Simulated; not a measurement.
Base system: InAs in the zinc blende structure (space group F-43m, No. 216; a = 6.187 Å). Axes: x, y, z lie along the cube axes.

All numbers come from plane-wave PAW DFT at the PBE level (unnamed code 420 eV), no spin-orbit coupling, earlier PAW set.

Modification: a free-standing slab of 6 layers (12 atoms, 2 a layer) is cut normal to [110], with 15 Å of vacuum and the in-plane cell held at bulk.

Question: What happens to the excess energy per area of both faces, change of the spacing d23 from its bulk value of 2.187 Å and gap character?

Answer: The excess energy per area of both faces (slab less bulk energy over the cell's area: twice a surface energy) amounts to 0.9 J/m² (uncertain by up to 0.07 J/m²); the change of the spacing d23 from its bulk value of 2.187 Å is +1.8 %; the gap character amounts to direct at Γ.

Slab and bulk use different k-meshes, which limits the precision of the excess energy. No phonon test of stability was made. All final runs are without spin polarisation. Labels are those of the standard path for the cell's own space group.
